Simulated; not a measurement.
The starting structures come from a database of crystals and need not be the phases stable at ambient conditions.

 Where the default PAW files enter, the runs use the earlier of the program's two default sets.

By PBEsol, the system below comes out a metal.

Consider the following.

```
CELL_PARAMETERS angstrom
      4.48085     0.00000     0.00000
     -2.24043     3.88053     0.00000
      2.24043     1.29351     0.91465
ATOMIC_POSITIONS crystal
  Pt 0.00000 0.00000 0.00000
```

Space group of this cell: Im-3m, bcc (W type), a hypothetical phase here, since platinum is fcc. The cell is taken as given; by PBEsol its mean pressure is -11.0 GPa.

All values below come from PBEsol (plane waves, PAW).

The current runs along the normal of the first two printed vectors; no spin-orbit coupling. Scaled by the factor s: all lengths (ions clamped). The meshes follow the cell: 62×62×62 and 24×24 across at s = 0.98, 62×62×62 and 24×24 across at s = 1.00, 60×60×60 and 24×24 across at s = 1.02.

```tsv
s	mean pressure (GPa)	ballistic conductance per area (both spins) (× 10¹⁵ S/m²)
0.98	4.5	?
1.00	-11.0	1.69
1.02	-21.8	1.60
```

Task: Take the slope of the ballistic conductance per area (both spins) against ln s from the two given rows, extrapolate to s = 0.98, and say what the run there gives.

Result: Slope = (1.60 − 1.69) / ln 1.02 = -4.54 × 10¹⁵ S/m². The line gives 1.69 + (-4.54) × ln 0.98 = 1.78 × 10¹⁵ S/m². The run gives 1.74 × 10¹⁵ S/m², slightly under the line. Rounding and the 24×24 mesh can account for a difference this small, so it is no evidence of curvature.
